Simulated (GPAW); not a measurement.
## Input and output of a self-consistent single point for CrBW (Fmmm, 6 atoms in the cell) (GPAW)

Computed with LDA (Perdew-Wang 92), GPAW PAW datasets LDA (gpaw-data 1.0.1) (plane waves; GPAW 25.7.0).

Input as run:

```python
from ase import Atoms
from ase.units import GPa
from gpaw import GPAW

atoms = Atoms(['Cr', 'Cr', 'B', 'B', 'W', 'W'],
              cell=[[0.000000, 3.792250, 3.844670],
                    [2.292135, 0.000000, 3.844670],
                    [2.292135, 3.792250, 0.000000]],
              positions=[[2.292135, 2.494770, 3.844670],
                         [2.292135, 5.089730, 3.844670],
                         [3.438203, 5.688375, 5.767005],
                         [1.146068, 1.896125, 1.922335],
                         [2.292135, 3.792250, 1.274124],
                         [2.292135, 3.792250, 6.415216]],
              pbc=True)

calc = GPAW(mode={'name': 'pw', 'ecut': 900},
            xc='LDA',
            kpts={'size': (6, 6, 6), 'gamma': True},
            occupations={'name': 'fermi-dirac', 'width': 0.1},
            nbands=-14,
            convergence={'density': 1e-05, 'energy': 1e-05},
            symmetry={'symmorphic': False, 'tolerance': 0.0005},
            maxiter=150)

atoms.calc = calc

energy = atoms.get_potential_energy()
print('Energy (eV):', round(energy, 6))
forces = atoms.get_forces()
print('Forces (eV/Ang):')
print(forces.round(5))
stress = atoms.get_stress()
print('Stress (GPa, Voigt):', (stress / GPa).round(4))
```

Log, with long lists cut:

```
Input parameters:
  convergence: {density: 1e-05,
                energy: 1e-05}
  kpts: {gamma: True,
         size: (6, 6, 6)}
  maxiter: 150
  mode: {ecut: 900,
         name: pw}
  nbands: -14
  occupations: {name: fermi-dirac,
                width: 0.1}
  symmetry: {symmorphic: False,
             tolerance: 0.0005}

species:
  Cr:
    name: Chromium
    Z: 24.0
    valence: 6
    core: 18
    charge: 0.0
    file: Cr.LDA.gz

    # Using partial waves for Cr as LCAO basis

  B:
    name: Boron
    Z: 5.0
    valence: 3
    core: 2
    charge: 0.0
    file: B.LDA.gz

    # Using partial waves for B as LCAO basis

  W:
    name: Tungsten
    Z: 74.0
    valence: 14
    core: 60
    charge: 0.0
    file: W.LDA.gz

    # Using partial waves for W as LCAO basis

Reference energy: -935410.807719  # eV

Spin-paired calculation

site-packages/gpaw/utilities/gpts.py:44: UserWarning: Initial realspace grid (40,32,32) inconsistent with symmetries.
site-packages/gpaw/utilities/gpts.py:71: UserWarning: Using symmetrized grid: (40,40,40).

  warnings.warn('Using symmetrized grid: ({},{},{}).\n'.format(*N_c))
Convergence criteria:
 Maximum [total energy] change in last 3 cyles: 1e-05 eV / valence electron
 Maximum integral of absolute [dens]ity change: 1e-05 electrons / valence electron
 Maximum integral of absolute [eigenst]ate change: 4e-08 eV^2 / valence electron
 Maximum number of scf [iter]ations: 150

Symmetries present (total): 8
Symmetries with fractional translations: 0
216 k-points: 6 x 6 x 6 Monkhorst-Pack grid + [1/12,1/12,1/12]
46 k-points in the irreducible part of the Brillouin zone
       k-points in crystal coordinates                weights
   0:     0.00000000    0.00000000    0.00000000          1/216
   1:     0.00000000    0.16666667    0.16666667          2/216
   2:     0.00000000    0.33333333    0.33333333          2/216
   [... 7 lines left out ...]
          ...
  45:     0.50000000    0.50000000    0.50000000          4/216

Wave functions: Plane wave expansion
  Cutoff energy: 900.000 eV
  Number of coefficients (min, max): 4067, 4124
  Pulay-stress correction: 0.000000 eV/Ang^3 (de/decut=0.000000)

Occupation numbers: Fermi-Dirac:
  width: 0.1000  # eV

Eigensolver

Densities:
  Coarse grid: 40*40*40 grid
  Fine grid: 80*80*80 grid
  Total Charge: 0.000000

Density mixing:
  Method: separate
  Backend: pulay
  Linear mixing parameter: 0.05
  old densities: 5
  Damping of long wavelength oscillations: 50

Hamiltonian:
  XC and Coulomb potentials evaluated on a 80*80*80 grid
  External potential:
    NoExternalPotential

Number of atoms: 6
Number of atomic orbitals: 52
Number of bands in calculation: 37
Number of valence electrons: 46
Bands to converge: occupied

Density initialized from atomic densities
  37 bands from LCAO basis set

Atomic positions and initial magnetic moments

Positions:
   0 Cr     2.292135    2.494770    3.844670    ( 0.0000,  0.0000,  0.0000)
   1 Cr     2.292135    5.089730    3.844670    ( 0.0000,  0.0000,  0.0000)
   2 B      3.438203    5.688375    5.767005    ( 0.0000,  0.0000,  0.0000)
   3 B      1.146068    1.896125    1.922335    ( 0.0000,  0.0000,  0.0000)
   4 W      2.292135    3.792250    1.274124    ( 0.0000,  0.0000,  0.0000)
   5 W      2.292135    3.792250    6.415216    ( 0.0000,  0.0000,  0.0000)

Unit cell:
           periodic     x           y           z      points  spacing
  1. axis:    yes    0.000000    3.792250    3.844670    40     0.0874
  2. axis:    yes    2.292135    0.000000    3.844670    40     0.0874
  3. axis:    yes    2.292135    3.792250    0.000000    40     0.0874

  Lengths:   5.400245   4.476089   4.431145
  Angles:   74.639576  53.059436  52.300988

Effective grid spacing dv^(1/3) = 0.1015

     iter     time        total  log10-change:
                         energy   eigst   dens
iter:   1 --:--:--   -74.804503
iter:   2 --:--:--   -68.527608   -0.82  -0.91
iter:   3 --:--:--   -64.803898   -0.70  -1.03
iter:   4 --:--:--   -63.843816   -1.18  -1.18
iter:   5 --:--:--   -63.368050   -1.27  -1.34
iter:   6 --:--:--   -63.172148   -1.45  -1.52
iter:   7 --:--:--   -63.218578   -2.01  -2.02
iter:   8 --:--:--   -63.174224   -2.13  -2.08
iter:   9 --:--:--   -63.171074   -2.86  -2.34
iter:  10 --:--:--   -63.171414   -3.09  -2.73
iter:  11 --:--:--   -63.171645   -3.39  -2.73
iter:  12 --:--:--   -63.172052   -3.57  -2.80
iter:  13 --:--:--   -63.172045c  -3.55  -2.73
iter:  14 --:--:--   -63.172162c  -3.67  -3.10
iter:  15 --:--:--   -63.172332c  -3.86  -3.01
iter:  16 --:--:--   -63.172431c  -4.10  -3.25
iter:  17 --:--:--   -63.172452c  -4.19  -3.27
iter:  18 --:--:--   -63.172458c  -4.35  -3.33
   [... 7 lines left out ...]
iter:  26 --:--:--   -63.172450c  -5.43  -4.41
iter:  27 --:--:--   -63.172452c  -5.54  -4.43
iter:  28 --:--:--   -63.172454c  -5.66  -4.45
iter:  29 --:--:--   -63.172457c  -5.81  -4.42
iter:  30 --:--:--   -63.172457c  -5.89  -4.93
iter:  31 --:--:--   -63.172458c  -6.02  -5.01c
iter:  32 --:--:--   -63.172458c  -6.12  -5.03c
iter:  33 --:--:--   -63.172458c  -6.13  -5.02c
iter:  34 --:--:--   -63.172460c  -6.32  -4.99
iter:  35 --:--:--   -63.172460c  -6.44  -5.13c
iter:  36 --:--:--   -63.172461c  -6.56  -5.16c
iter:  37 --:--:--   -63.172462c  -6.62  -5.33c
iter:  38 --:--:--   -63.172462c  -6.70  -5.54c
iter:  39 --:--:--   -63.172462c  -6.81  -5.72c
iter:  40 --:--:--   -63.172462c  -6.87  -5.72c
iter:  41 --:--:--   -63.172462c  -6.98  -5.74c
iter:  42 --:--:--   -63.172462c  -7.10  -5.77c
iter:  43 --:--:--   -63.172462c  -7.22  -5.93c
iter:  44 --:--:--   -63.172463c  -7.28  -5.96c
iter:  45 --:--:--   -63.172462c  -7.38  -5.97c
iter:  46 --:--:--   -63.172463c  -7.53c -5.87c

Converged after 46 iterations.

Dipole moment: (0.000003, -0.000000, -0.000000) |e|*Ang

Energy contributions relative to reference atoms: (reference = -935410.807719)

Kinetic:         -7.772846
Potential:       -6.791440
External:        +0.000000
XC:             -48.682454
Entropy (-ST):   -0.166869
Local:           +0.157713
SIC:             +0.000000
--------------------------
Free energy:    -63.255897
Extrapolated:   -63.172463

Showing only first 2 kpts
 Kpt  Band  Eigenvalues  Occupancy
  0    21     11.82025    1.99707
  0    22     12.49435    0.89202
  0    23     12.84536    0.04700
  0    24     12.85848    0.04135

  1    21     11.51372    1.99986
  1    22     12.44900    1.11781
  1    23     12.83651    0.05124
  1    24     13.19126    0.00151

Fermi level: 12.47267

No gap
No difference between direct/indirect transitions
Energy (eV): -63.172463

Forces in eV/Ang:
  0 Cr    0.00000   -0.32930    0.00000
  1 Cr    0.00000    0.32930    0.00000
  2 B     0.00000    0.00000    0.00000
  3 B     0.00000    0.00000    0.00000
  4 W     0.00000    0.00000    0.17691
  5 W     0.00000    0.00000   -0.17691

Stress tensor:
     0.098377     0.000000    -0.000000
     0.000000     0.094962    -0.000000
    -0.000000    -0.000000     0.098802
Stress (GPa, Voigt): [15.7618 15.2146 15.8299 -0.     -0.      0.    ]
```

The run converged in 46 iterations. GPAW prints stress with tension positive.

The starting cell comes from a database of computed structures (which also holds hypothetical and non-ambient phases and stackings), without a prior relaxation at this level. Spin-orbit coupling is off. Spin polarisation is off.

Cost on one core of a shared machine: roughly 6 min.
